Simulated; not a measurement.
The starting structures come from a database of crystals and need not be the phases stable at ambient conditions.

Given:

```
NiPt
1.0
    2.70994     0.00000     0.00000
    0.00000     2.70994     0.00000
    0.00000     0.00000     3.57832
Ni Pt
1 1
Cartesian
  1.35497   1.35497   1.78916
  0.00000   0.00000   0.00000
```

Space group of this cell: P4/mmm. The cell is taken as given; by PBEsol its mean pressure is -5.5 GPa.

Signs of the converged moments (0: under 0.4 μB), in the order of the atoms: + 0.

Level of theory: PBEsol with self-consistent spin-orbit coupling (plane waves, PAW).

Varied: the period of the mesh. Costs are rough processor-time ratios of whole runs on one shared host; the tightest setting serves as the reference and is not exact either. The collinear order is imposed. All meshes use Fermi–Dirac smearing of 0.05 eV, and the anisotropy energies are differences of free energies at that width, not extrapolated to zero smearing.

```csv
setting,rough cost against the tightest,anisotropy energy E(a) − E(c) a cell (meV)
10×10×8,about 1/7,1.38
12×12×10,about 1/3,1.10
16×16×12,about 1/2,0.87
20×20×14,within a factor of 2,0.96
24×24×18,1,0.98
```

Task: Which is the loosest setting from which on the anisotropy energy E(a) − E(c) a cell stays within 0.029 meV of the tightest one?

Result: 20×20×14; its cost against the tightest setting's is within a factor of 2. The loosest setting misses by 0.40 meV.
